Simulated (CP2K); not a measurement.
## Short convergence ladders for Sb (R-3m, 2 atoms in the cell)

```yaml
crystal:
  lattice:
    - [4.52859, 0.00000, 0.00000]
    - [2.45705, 3.80408, 0.00000]
    - [2.45705, 1.33800, 3.56101]
  atoms:
    - { symbol: Sb, position: [0.23791, 0.23791, 0.23791] }
    - { symbol: Sb, position: [0.76650, 0.76650, 0.76650] }
```

Base method: PBEsol, GPW, TZVP-MOLOPT-SR-GTH basis, GTH-PBE potentials (GTH_POTENTIALS) run with CP2K.

Base settings: CUTOFF = 400 Ry; REL_CUTOFF = 60 Ry; SMEAR/METHOD = FERMI_DIRAC; ELECTRONIC_TEMPERATURE = 1160.45 K; KPOINTS/SCHEME = MONKHORST-PACK 4 4 4; GAMMA_CENTERED = T; XC_FUNCTIONAL = PBE:PBESOL; Sb/BASIS_SET = TZVP-MOLOPT-SR-GTH; Sb/POTENTIAL = GTH-PBE-q5; METHOD = GPW.

**The k-point mesh at a smearing width of 0.3 eV**

In this ladder: ELECTRONIC_TEMPERATURE = 3481.36 K. Moved along: GAMMA_CENTERED.

Only quantities that move along the ladder and can be compared are tabulated.

```tsv
KPOINTS/SCHEME	free energy less the last step's (meV/atom)	pressure (GPa)	largest difference of a force vector from the last step's (eV/Å)
MONKHORST-PACK 3 3 3	-28.96	1.61	0.322
MONKHORST-PACK 4 4 4	-21.87	0.98	0.195
MONKHORST-PACK 5 5 5	-13.79	0.96	0.117
MONKHORST-PACK 6 6 6	-5.48	1.08	0.077
MONKHORST-PACK 8 8 8	-1.92	1.06	0.018
MONKHORST-PACK 10 10 10	-0.66	1.07	0.003
MONKHORST-PACK 12 12 12	-0.17	1.08	0.000
MONKHORST-PACK 15 15 15	0.00	1.08	0.000
```

Coarsest KPOINTS/SCHEME that holds the pressure within 0.05 GPa of the last step, with all finer ones: MONKHORST-PACK 6 6 6; the step before is off by 0.12 GPa.

Coarsest KPOINTS/SCHEME that holds the forces within 0.005 eV/Å of the last step, with all finer ones: MONKHORST-PACK 10 10 10; the step before is off by 0.018 eV/Å.

Coarsest KPOINTS/SCHEME that holds the free energy within 1 meV/atom of the last step, with all finer ones: MONKHORST-PACK 10 10 10; the step before is off by 1.9 meV/atom.

**The width of Methfessel-Paxton smearing**

In this ladder: SMEAR/METHOD = METHFESSEL_PAXTON; ELECTRONIC_TEMPERATURE = default; KPOINTS/SCHEME = MONKHORST-PACK 7 7 7; GAMMA_CENTERED = default. This mesh is held fixed and is coarse for a semimetal: the flat rows at small widths show only that the values on this mesh have settled, not that they match those of a dense mesh.

Only quantities that move along the ladder and can be compared are tabulated.

| SIGMA | free energy less the last step's (meV/atom) | pressure (GPa) | largest difference of a force vector from the last step's (eV/Å) |
|---|---|---|---|
| 0.5 eV | 4.65 | 0.87 | 0.023 |
| 0.3 eV | 1.28 | 0.96 | 0.004 |
| 0.2 eV | 0.55 | 0.98 | 0.003 |
| 0.1 eV | 0.07 | 0.98 | 0.003 |
| 0.05 eV | 0.00 | 0.98 | 0.000 |
| 0.02 eV | 0.00 | 0.98 | 0.000 |
| 0.01 eV | 0.00 | 0.98 | 0.000 |

Widest SIGMA that holds the free energy within 1 meV/atom of the last step, with all finer ones: 0.2 eV; the step before is off by 1.3 meV/atom.

Widest SIGMA that holds the forces within 0.01 eV/Å of the last step, with all finer ones: 0.3 eV; the step before is off by 0.023 eV/Å.

Widest SIGMA that holds the pressure within 0.05 GPa of the last step, with all finer ones: 0.3 eV; the step before is off by 0.10 GPa.

On the base run: the starting cell has typed, rounded lattice constants, without a prior relaxation at this level. Its lattice was rescaled by up to half a per cent. One atom was moved a little off its site on purpose. Values carry the incompleteness of an atom-centred basis. The potentials were made for another functional than the one used. Without a gap this mesh is coarse (it stands for a supercell whose shortest vector is 17 Å).

Left out of this page: 1 run of the series unsound by tests on forces, stress, charge or solver warnings.
